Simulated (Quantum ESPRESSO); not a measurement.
Input and output of a self-consistent single point for Mn3Si (I4mm, 4 atoms in the cell) (Quantum ESPRESSO).

Method of the run: LDA (PZ), GBRV 1.5 ultrasoft (LDA) pseudopotentials (plane waves; Quantum ESPRESSO).

```xyz
4
Lattice="0.0000 2.8304 2.8304 2.8304 0.0000 2.8304 2.8304 2.8304 0.0000" Properties=species:S:1:pos:R:3 pbc="T T T"
Mn     1.4152     1.4152     1.4152
Mn     4.2456     4.2456     4.2456
Mn     2.8304     2.8304     2.8804
Si     0.0000     0.0000     0.0000
```
Moments meant for the start (each program seeds them in its own way; μB, in the order of the atoms Mn Mn Mn Si): 4.0 4.0 4.0 0.0.

Reference input (self-consistent single point, DFT, LDA (PZ), plane waves, GBRV 1.5 ultrasoft (LDA) pseudopotentials): ecutwfc = 50 Ry; ecutrho = 400 Ry; occupations = smearing; smearing = gaussian; degauss = 0.0073499 Ry; nspin = 2; potentials = {Mn: mn_lda_v1.5.uspp.F.UPF, Si: si_lda_v1.uspp.F.UPF}; K_POINTS = automatic 5 5 5 0 0 0; conv_thr = 1e-11 Ry; mixing_beta = 0.3. This run's input differs from it in these lines:

```diff
@@ -15,4 +15,4 @@
     occupations = 'smearing'
-    smearing = 'gaussian'
-    degauss = 0.0073499
+    smearing = 'fermi-dirac'
+    degauss = 0.073499
     nspin = 2
@@ -33,3 +33,3 @@
 K_POINTS automatic
-5 5 5  0 0 0
+8 8 8  0 0 0
 CELL_PARAMETERS angstrom
```

Log, with long lists cut:

```
     Self-consistent Calculation

     iteration #  1     ecut=    50.00 Ry     beta= 0.30

     total energy              =    -642.88253309 Ry
     estimated scf accuracy    <       3.99397520 Ry

     total magnetization       =     4.65 Bohr mag/cell
     absolute magnetization    =     4.88 Bohr mag/cell

     iteration #  2     ecut=    50.00 Ry     beta= 0.30

     total energy              =    -643.65179838 Ry
     estimated scf accuracy    <       0.24205009 Ry

     total magnetization       =     5.36 Bohr mag/cell
     absolute magnetization    =     5.48 Bohr mag/cell

     iteration #  3     ecut=    50.00 Ry     beta= 0.30

   [... lines left out ...]

     iteration # 34     ecut=    50.00 Ry     beta= 0.30

     total energy              =    -643.86340907 Ry
     estimated scf accuracy    <          2.7E-11 Ry

     total magnetization       =    -0.00 Bohr mag/cell
     absolute magnetization    =     0.00 Bohr mag/cell

     iteration # 35     ecut=    50.00 Ry     beta= 0.30

     Magnetic moment per site  (integrated on atomic sphere of radius R)
     atom   1 (R=0.250)  charge= 13.3149  magn=  0.0000
     atom   2 (R=0.250)  charge= 13.3149  magn=  0.0000
     atom   3 (R=0.250)  charge= 13.2911  magn= -0.0000
     atom   4 (R=0.253)  charge=  2.1253  magn= -0.0000
     End of self-consistent calculation

     Number of k-points >= 100: set verbosity='high' to print the bands.

     the Fermi energy is    17.8045 ev

!    total energy              =    -643.86340907 Ry
     estimated scf accuracy    <          7.1E-13 Ry
     smearing contrib. (-TS)   =      -0.99084453 Ry
     internal energy E=F+TS    =    -642.87256454 Ry

     total magnetization       =    -0.00 Bohr mag/cell
     absolute magnetization    =     0.00 Bohr mag/cell

     convergence has been achieved in  35 iterations

     Forces acting on atoms (cartesian axes, Ry/au):

     atom    1 type  1   force =    -0.00000000    0.00000000    0.00693592
     atom    2 type  1   force =    -0.00000000    0.00000000    0.00693592
     atom    3 type  1   force =     0.00000000   -0.00000000   -0.01495535
   [... lines left out ...]

     Total force =     0.017918     Total SCF correction =     0.000000

          total   stress  (Ry/bohr**3)                   (kbar)     P=       22.13
   0.00015212   0.00000000  -0.00000000           22.38        0.00       -0.00
   0.00000000   0.00015212  -0.00000000            0.00       22.38       -0.00
  -0.00000000   0.00000000   0.00014702           -0.00        0.00       21.63

   JOB DONE.
```

The run converged in 35 iterations. Against the reference run the free energy drops by 1.90 eV/atom, the pressure goes from -18.49 to 2.21 GPa, the largest force goes from 0.224 to 0.385 eV/Å and the size of the net moment goes from 0.27 to 0.00 μB/atom. The drop in free energy comes from the entropy term (-TS) of the very wide Fermi-Dirac smearing (about 1 eV) and doesn't mean a more stable state: the internal energy rises. The full log also holds: “c_bands:  1 eigenvalues not converged”.

The starting cell comes from a database of computed structures (which also holds hypothetical and non-ambient phases and stackings), without a prior relaxation at this level. Its lattice was rescaled by up to half a per cent. One atom was moved a little off its site on purpose. The starting moments vanished: the run ended non-magnetic at this very wide smearing, while the reference run, with narrow smearing, ended ferrimagnetic. The non-magnetic result, the forces and the pressure therefore don't describe the cold crystal.

Cost on one core of a shared machine: roughly 6 min.
